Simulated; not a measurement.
AlAs (R3m), PBE with spin-orbit coupling, rigid bands: Condition of this run: uniaxial stress along [111] of 3.6 GPa (compression positive) (the target of the relaxation). band gap 1.15 eV, N_c = 1.83e19 cm⁻³ and N_v = 7.95e18 cm⁻³ at 300 K, conductivity masses of 0.330 mₑ (electrons) and 0.348 mₑ (holes). Take k_BT = 0.02585 eV.

Problem. What built-in voltage has an abrupt junction with N_A = 1e16 and N_D = 1e18 cm⁻³, all dopants ionised?

Solution. V_bi = E_g/e − (k_BT/e) ln(N_c N_v/(N_A N_D)) = 1.15 − 0.02585 × 9.59 = 0.90 V. It follows the computed gap one for one.

Problem. Find the intrinsic carrier density and the intrinsic Fermi level.

Solution. n_i = √(N_c N_v) exp(−E_g/2k_BT) = 1.21e19 × exp(−22.24) = 2.6e9 cm⁻³. The level lies (k_BT/2) ln(N_v/N_c) = -11 meV from mid-gap (positive towards the conduction band). Each 0.1 eV added to the gap lowers n_i by a factor of 6.9.

Problem. A film of it is 3 nm thick. Estimate the confinement energies in an infinite well.

Solution. ħ²π²/(2m t²) = 0.376 eV·nm²/(m/mₑ × t²) gives 127 meV for electrons and 120 meV for holes, so the gap would widen to about 1.40 eV. Finite barriers and nonparabolic bands lower this, and with several valleys or bands the heaviest mass along the normal sets the lowest level, not this average.

Rigid, parabolic bands with the computed gap; masses take one relaxation time for all states. Geometry: cell and atoms relaxed with PBEsol.
